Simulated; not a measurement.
Base system: PbI$_{2}$ in the 2H-MoS2 type structure (space group P6_3/mmc, No. 194; a = 4.398 Å, c = 14.845 Å; a hypothetical phase, not in the database extracts checked).

Computed with PBE-D3(BJ) (plane waves to 420 eV, PAW, without spin-orbit coupling), earlier PAW set.

Before the change:

The volume per atom comes out as 41.44 Å³ and the band gap is 1.99 eV. The gap character is indirect, from a point on the K–Γ line close to Γ → K.

Modification: the layers are restacked (two layers a cell, second turned by 180° and shifted by a/√3 the other way, start P6_3/mmc; a/√3 is a third of the long diagonal of a hexagonal layer's cell, and shifts in brackets are in units of the in-plane vectors) and relaxed.

Starting cell:

```
CELL_PARAMETERS angstrom
     -2.19884    -3.80851     0.00000
     -2.19884     3.80851     0.00000
      0.00000     0.00000   -14.84532
ATOMIC_POSITIONS crystal
  I  0.33333 0.66667 0.00000
  Pb 0.66667 0.33333 0.86212
  I  0.33333 0.66667 0.72423
  I  0.33333 0.66667 0.50000
  Pb 0.00000 0.00000 0.36212
  I  0.33333 0.66667 0.22423
```

Question: How does this affect the energy relative to the base?

Answer: The energy grows by 25 meV/atom.

Question: What happens to the volume per atom?

Answer: The volume per atom goes up by 3.84 Å³ to 45.28 Å³.

Question: What happens to the band gap?

Answer: The band gap goes up by 0.21 eV (1.99 eV → 2.20 eV).

Question: What does the calculation give for the gap character after the change?

Answer: The gap character (in this cell's own zone, which can be folded) becomes indirect, K–Γ (75 % along) → H (base: indirect, from a point on the K–Γ line close to Γ → K).

Spin-orbit coupling, missing from the scalar runs, can matter with I and Pb. Stability against distortions was not tested.

The program is a quantum-chemistry and plane-wave code.
